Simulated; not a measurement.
Starting structure for a constructed model of the (111) surface of germanium, 3x3 dimer-adatom-stacking-fault structure (bottom of the slab: one H an atom).

```xyz
61
Lattice="12.2188 0.0000 0.0000 6.1094 10.5818 0.0000 0.0000 0.0000 26.5000" Properties=species:S:1:pos:R:3 pbc="T T T"
Ge     2.0365     1.1758     9.6188
Ge     4.0729     4.7030     9.6188
Ge     6.1094     8.2303     9.6188
Ge     6.1094     1.1758     9.6188
Ge     8.1459     4.7030     9.6188
Ge    10.1823     8.2303     9.6188
Ge    10.1823     1.1758     9.6188
Ge    12.2188     4.7030     9.6188
Ge    14.2553     8.2303     9.6188
Ge     4.0729     2.3515    10.4502
Ge     6.1094     5.8788    10.4502
Ge     8.1459     9.4060    10.4502
Ge     8.1459     2.3515    10.4502
Ge    10.1823     5.8788    10.4502
Ge    12.2188     9.4060    10.4502
Ge    12.2188     2.3515    10.4502
Ge    14.2553     5.8788    10.4502
Ge    16.2917     9.4060    10.4502
Ge     4.0729     2.3515    12.9443
Ge     6.1094     5.8788    12.9443
Ge     8.1459     9.4060    12.9443
Ge     8.1459     2.3515    12.9443
Ge    10.1823     5.8788    12.9443
Ge    12.2188     9.4060    12.9443
Ge    12.2188     2.3515    12.9443
Ge    14.2553     5.8788    12.9443
Ge    16.2917     9.4060    12.9443
Ge     0.0000     0.0000    13.7757
Ge     2.0365     3.5273    13.7757
Ge     4.0729     7.0545    13.7757
Ge     4.0729     0.0000    13.7757
Ge     6.1094     3.5273    13.7757
Ge     8.1459     7.0545    13.7757
Ge     8.1459     0.0000    13.7757
Ge    10.1823     3.5273    13.7757
Ge    12.2188     7.0545    13.7757
Ge     2.4057     4.1668    16.2698
Ge     3.7037     6.4150    16.2698
Ge     4.8114     0.0000    16.2698
Ge     6.1094     3.5273    16.0698
Ge     8.5151     6.4150    16.2698
Ge     7.4074     0.0000    16.2698
Ge     9.8131     4.1668    16.2698
Ge    12.2188     7.0545    16.0698
Ge     4.0729     2.3515    17.1012
Ge     6.1094     5.8788    17.1012
Ge     8.1459     2.3515    17.1012
Ge    10.1823     8.2303    17.1012
Ge    12.2188     4.7030    17.1012
Ge    14.2553     8.2303    17.1012
Ge     6.1094     3.5273    18.4512
Ge    12.2188     7.0545    18.4512
H      2.0365     1.1758     8.0488
H      4.0729     4.7030     8.0488
H      6.1094     8.2303     8.0488
H      6.1094     1.1758     8.0488
H      8.1459     4.7030     8.0488
H     10.1823     8.2303     8.0488
H     10.1823     1.1758     8.0488
H     12.2188     4.7030     8.0488
H     14.2553     8.2303     8.0488
```

Level of theory: PBE (plane waves to 420 eV, PAW).

Slab: 61 atoms, 10.4 Å thick at the start with caps and adatoms (thin: gaps and levels are the slab's own); k 3x3x1, smearing 0.025 eV, dipole-corrected; 18 atoms held, the rest relaxed; start symmetry kept, larger cells not searched; no spin (no spin-polarised run to compare, though such a face may carry moments), no spin-orbit, no U. Held atoms (counted from 1): 1, 2, 3, 4, 5, 6, 7, 8, 9, 10, 11, 12, 13, 14, 15, 16, 17, 18.

**Question.** Which atoms move most when this structure relaxes, how far, and what energy is gained?

**Answer.** the energy falls by 1.34 eV. It is one candidate, not shown to be the stable structure of the face. Moves over a fifth of the largest (Å, atoms counted from 1):

```json
[
 {"atom": "Ge28", "Δx": "0.00", "Δy": "0.00", "Δz": "0.52"},
 {"atom": "Ge36", "Δx": "0.00", "Δy": "0.00", "Δz": "-0.41"},
 {"atom": "Ge32", "Δx": "0.00", "Δy": "0.00", "Δz": "-0.33"},
 {"atom": "Ge44", "Δx": "0.00", "Δy": "0.00", "Δz": "-0.25"},
 {"atom": "Ge40", "Δx": "0.00", "Δy": "0.00", "Δz": "-0.16"},
 {"atom": "Ge21", "Δx": "-0.12", "Δy": "0.07", "Δz": "0.06"},
 {"atom": "Ge25", "Δx": "0.00", "Δy": "-0.14", "Δz": "0.06"},
 {"atom": "Ge27", "Δx": "0.12", "Δy": "0.07", "Δz": "0.06"},
 {"atom": "Ge48", "Δx": "0.12", "Δy": "-0.07", "Δz": "-0.05"},
 {"atom": "Ge49", "Δx": "0.00", "Δy": "0.14", "Δz": "-0.05"},
 {"atom": "Ge50", "Δx": "-0.12", "Δy": "-0.07", "Δz": "-0.05"},
 {"atom": "Ge45", "Δx": "0.10", "Δy": "0.06", "Δz": "0.05"},
 {"atom": "Ge46", "Δx": "0.00", "Δy": "-0.12", "Δz": "0.05"},
 {"atom": "Ge47", "Δx": "-0.10", "Δy": "0.06", "Δz": "0.05"}
]
```

Path of the relaxation:

| step | E − E_final (eV) | largest force component (eV/Å) |
|---|---|---|
| 1 | 1.341 | 1.883 |
| 2 | 0.415 | 0.690 |
| 3 | 0.120 | 0.641 |
| 4 | 0.014 | 0.100 |
| 5 | 0.001 | 0.033 |
| 6 | 0.000 | 0.016 |
